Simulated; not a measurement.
Take ZnGeP$_{2}$ in the chalcopyrite structure (space group I-42d, No. 122) as the base.

```cif
data_Ge2P4Zn2
_chemical_formula_sum 'Zn2 Ge2 P4'
_space_group_name_H-M_alt 'P 1'
_space_group_IT_number 1
_cell_length_a 6.60436
_cell_length_b 6.60436
_cell_length_c 6.60436
_cell_angle_alpha 131.294
_cell_angle_beta 131.294
_cell_angle_gamma 71.347
loop_
_space_group_symop_operation_xyz
  'x, y, z'
loop_
_atom_site_label
_atom_site_type_symbol
_atom_site_fract_x
_atom_site_fract_y
_atom_site_fract_z
_atom_site_occupancy
Zn1 Zn 0.75000 0.25000 0.50000 1
Zn2 Zn 0.00000 0.00000 0.00000 1
Ge1 Ge 0.25000 0.75000 0.50000 1
Ge2 Ge 0.50000 0.50000 0.00000 1
P1 P 0.12920 0.12500 0.50420 1
P2 P 0.62080 0.62500 0.49580 1
P3 P 0.37500 0.87080 0.99580 1
P4 P 0.87500 0.37920 0.00420 1
```

Calculations: unnamed code, r2SCAN, PAW, cutoff 500 eV, no SOC.

One change was made to it. Results:

The valence-band top at Γ (three highest levels, from the VBM) remains 0.00, -0.08, -0.08 eV; the band gap shrinks by 0.07 eV, from 1.43 eV to 1.36 eV; the c/a ratio is nearly the same (1.970 against 1.971); the hole mass goes from 0.12 mₑ along c, 0.34 mₑ across (at Γ) to 0.13 mₑ along c, 0.32 mₑ across (at Γ).

Which of these changes matches the shifts?
A. pressure −2 GPa
B. pressure 4.5 GPa
C. pressure 0.9 GPa

B, pressure 4.5 GPa. For comparison, the band gap in the other runs: pressure −2 GPa gives 1.46 eV; pressure 0.9 GPa gives 1.42 eV.

Load acts through the strain it causes; cell and atoms are relaxed under it. Masses are band curvatures over ±0.01 Å⁻¹ around the edge. Whether these cells are dynamically stable was not tested.
